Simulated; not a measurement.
**HfO2: uniaxial strain ε_zz = +2.50 %**

The parent structure is HfO2 in the fluorite structure (space group Fm-3m, No. 225; a = 5.044 Å). Axes: x, y, z lie along the cube axes.

Modification: the cell is stretched by 2.50 % along z with no lateral relaxation; the atoms relax in the strained cell.

Level of theory: PBEsol (PAW; 420 eV plane waves; no spin-orbit coupling). Γ-centred 11×11×11 mesh, Fermi–Dirac width 0.05 eV.

The volume per atom goes up by 0.27 Å³ (10.69 Å³ → 10.96 Å³) and the space group becomes I4/mmm (No. 139) (base: Fm-3m (No. 225)). The shortest interatomic distance goes up by 1.8 pm (218.4 pm → 220.2 pm) and the energy goes up by 12 meV/atom. The pressure (mean of the normal stresses, compression positive) goes from zero to -6.17 GPa and the band gap falls by 0.19 eV to 3.50 eV. The gap character amounts to indirect, X → Γ and the smallest direct gap shrinks by 0.18 eV to 3.51 eV. The electron mass goes from 1.1 mₑ along k, 0.70 mₑ across (at X) to 0.41 mₑ along z, 1.1 mₑ across (at Γ) and the stress (xx, yy, zz, yz, xz, xy; compression positive) amounts to (-2.43, -2.43, -13.66, 0.00, 0.00, 0.00) GPa.

Final structure:

```
HfO2
1.0
    0.00000     2.52188     2.58493
    2.52188     0.00000     2.58493
    2.52188     2.52188     0.00000
Hf O
1 2
Direct
  0.00000   0.00000   0.00000
  0.25000   0.25000   0.25000
  0.75000   0.75000   0.75000
```

With Hf present, leaving out spin-orbit coupling can change the band edges. Effective masses come from finite differences of ±0.01 Å⁻¹. Along k means along the line from Γ to the band edge. No phonon test of stability was made. This is not the structure that HfO2 has at room temperature and ambient pressure. k-point labels follow each cell's own Brillouin zone.
